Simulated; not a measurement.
Time series of an NVE run of MoSi2 (C11b type), cell Si36Mo18, begun in the crystal structure [in the run: it stayed crystalline; density 6.16 g/cm³]. Computed with PBE (plane waves, PAW). Free energies are counted from the first row's. On the run's last frame a denser k-mesh moved the forces by 0.044 eV/Å rms, the static pressure by 0.13 GPa and the free energy by 3 meV/atom, which is about how far such values are converged.

```
t (fs)  F − F0 (eV)  E_kin (eV)  P (GPa)
------  -----------  ----------  -------
0.0           0.000       2.104     0.14
132.0         0.074       2.030     0.22
264.0         0.047       2.057    -0.14
396.0        -0.133       2.236    -0.11
528.0        -0.154       2.258     0.17
660.0        -0.026       2.129     0.09
792.0         0.277       1.828    -0.10
924.0         0.086       2.018     0.07
1056.0       -0.266       2.369     0.19
1188.0        0.364       1.741     0.14
1320.0        0.161       1.943    -0.07
1452.0       -0.141       2.245     0.14
1584.0       -0.320       2.423     0.09
1716.0        0.102       2.002    -0.10
1848.0        0.238       1.867     0.20
1980.0       -0.190       2.294     0.22
2112.0       -0.100       2.203    -0.08
2244.0       -0.047       2.151    -0.04
2376.0        0.121       1.983     0.13
2508.0       -0.320       2.423     0.02
2640.0        0.079       2.025     0.06
2772.0        0.563       1.542     0.29
2904.0        0.123       1.981     0.20
3036.0       -0.100       2.203     0.18
3168.0       -0.218       2.321    -0.07
3300.0        0.039       2.065    -0.01
3432.0        0.005       2.098     0.16
3564.0       -0.008       2.111     0.27
3696.0        0.246       1.859     0.07
3828.0        0.195       1.909     0.08
3960.0        0.123       1.980     0.35
4092.0       -0.054       2.157     0.10
4224.0        0.084       2.019    -0.03
4356.0       -0.090       2.193     0.02
4488.0       -0.090       2.193     0.19
4620.0        0.127       1.977     0.06
4752.0        0.334       1.771     0.11
4884.0       -0.125       2.229    -0.05
5016.0        0.114       1.990     0.19
5148.0        0.155       1.949     0.07
5280.0        0.181       1.923    -0.07
5412.0        0.189       1.915     0.29
5544.0        0.064       2.039     0.13
5676.0        0.203       1.901     0.02
5808.0       -0.093       2.196     0.02
5940.0       -0.198       2.300    -0.05
6072.0        0.242       1.861     0.12
6204.0        0.284       1.821     0.34
6336.0        0.106       1.997     0.02
6468.0       -0.025       2.129    -0.20
6600.0        0.089       2.014     0.32
6732.0        0.077       2.027     0.14
6864.0       -0.094       2.196    -0.28
6996.0       -0.242       2.344     0.12
7128.0       -0.079       2.181     0.14
7260.0        0.045       2.059    -0.14
7392.0       -0.067       2.170     0.04
7524.0       -0.003       2.106     0.17
7656.0        0.148       1.956     0.08
7788.0       -0.039       2.142    -0.03
7920.0        0.120       1.983     0.30
8052.0       -0.114       2.217     0.00
8184.0        0.307       1.797     0.22
8316.0       -0.042       2.144     0.09
8448.0       -0.073       2.176    -0.01
8580.0       -0.257       2.359     0.01
8712.0        0.129       1.974     0.12
8844.0       -0.135       2.237    -0.07
```

Q: Estimate the mean temperature and pressure of the run and judge its energy conservation.

A: With 3N − 3 = 159 degrees of freedom, T = 2⟨E_kin⟩/((3N − 3)k_B) = 302 K over all steps; mean pressure 0.08 GPa; F + E_kin drifts by 0.00 meV/atom per ps, negligible against the kinetic energy.
